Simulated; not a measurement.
# AlRu: response to strain

The parent structure is AlRu in the CsCl type structure (space group Pm-3m, No. 221; relaxed with 0.1 eV smearing).

```
CELL_PARAMETERS angstrom
      3.00482     0.00000     0.00000
      0.00000     3.00482     0.00000
      0.00000     0.00000     3.00482
ATOMIC_POSITIONS crystal
  Al 0.50000 0.50000 0.50000
  Ru 0.00000 0.00000 0.00000
```

Strains are applied to the cell and any free atomic positions relax.

Calculations: PBE, PAW, 420 eV (no SOC).

Candidates:
(a) isotropic strain +2.50 %
(b) isotropic strain −2.00 %
(c) isotropic strain −0.50 %

Notes on the quantities. energy relative to the base: free energy F.

### Question
Order them by energy relative to the base, lowest first.

### Answer
(c) isotropic strain −0.50 % (+2.0 meV/atom), (b) isotropic strain −2.00 % (+33 meV/atom), (a) isotropic strain +2.50 % (+44 meV/atom)

No phonon test of stability was made. All final runs are without spin polarisation.
